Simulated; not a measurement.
Some atoms of an NVE trajectory of SiC (zinc blende; 3C polytype), cell Si32C32, with the crystal as the starting point, held near 4 GPa [in the run: it stayed crystalline; mean temperature 307 K (target 300 K); density 3.21 g/cm³]; time step 1.0 fs, velocity Verlet. Calculation: PBE (plane waves, PAW). On the run's last frame a denser k-mesh moved the forces by 0.029 eV/Å rms, the static pressure by -0.27 GPa and the free energy by -64 meV/atom, which is about how far such values are converged.

| atom | mass (u) | x y z (Å) | v (Å/fs) | F (eV/Å) |
|---|---|---|---|---|
| C4 | 12.011 | 3.22455 3.28278 3.44679 | 0.005937 0.005170 0.003942 | 0.0745 -0.8004 -0.5053 |
| Si13 | 28.085 | -0.05425 0.03017 4.57293 | -0.001975 0.000420 0.000425 | 0.8776 -1.0618 -1.0718 |
| C28 | 12.011 | 3.24767 7.63723 7.77179 | 0.004095 0.002208 0.001184 | -0.4209 -1.1850 0.1053 |
| Si39 | 28.085 | 6.49910 -0.00024 2.30250 | -0.004303 0.001878 -0.004127 | -0.0189 -0.8379 0.3066 |

Problem. Give their positions one step later.

Solution. x' = x + vΔt + FΔt²/(2m), with 1 eV/(Å·u) = 0.0096485 Å/fs².
```
atom              x' y' z' (Å)
----  ------------------------
C4     3.23052 3.28763 3.45053
Si13  -0.05608 0.03041 4.57317
C28    3.25160 7.63896 7.77302
Si39   6.49479 0.00149 2.29843
```
